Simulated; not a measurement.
Consider Zr₃N₄ (space group I-43d, No. 220; a = 6.7826 Å). Axes: x, y, z lie along the cube axes.

Level of theory: PBE, without spin-orbit coupling.

Base values:

The gap character comes out as direct at Γ.

Now apply this change: uniaxial stress, 0.5 GPa compression along x; all other stress components relax to zero.

**Question.** How does this affect the hole mass, gap character and strain response?

**Answer.** The hole mass amounts to 0.23 mₑ along x, 1.6 mₑ across (at Γ); the gap character is still direct at Γ; the strain response (xx, yy, zz) comes out as (−0.16, +0.04, +0.04) %.

Masses are band curvatures over ±0.01 Å⁻¹ around the edge. Beyond what the load breaks, stability against distortions was not tested. k-point labels follow each cell's own Brillouin zone.
